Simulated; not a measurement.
## Si (P6₃/mmc, No. 194, 4 atoms in the cell; start mp-165; another form than the element's usual one)

Method: G0W0@PBEsol (plane waves, hard PAW, contour deformation, complete-basis limit).

Numerical settings: largest k mesh 12×12×4 (not extrapolated in the mesh).

Cell (relaxed with PBEsol):

Space group P6₃/mmc (No. 194); a = 3.8295 Å, b = 3.8295 Å, c = 6.3154 Å, α = 90.00°, β = 90.00°, γ = 120.00°

```tsv
atom	site	symmetry	x	y	z
Si	4f	3m.	0.3333	0.6667	0.0626
```

```
Property               Value
--------  ------------------
band gap  0.95 eV (indirect)
```

Note: the correction to the complete basis was taken at k points off the band edges; the gap holds a correction of +0.12 eV to the complete basis, taken at k points off the band edges.

Computed values are for the static lattice.

A start named mp-… is a Materials Project structure, which need not be a measured phase.
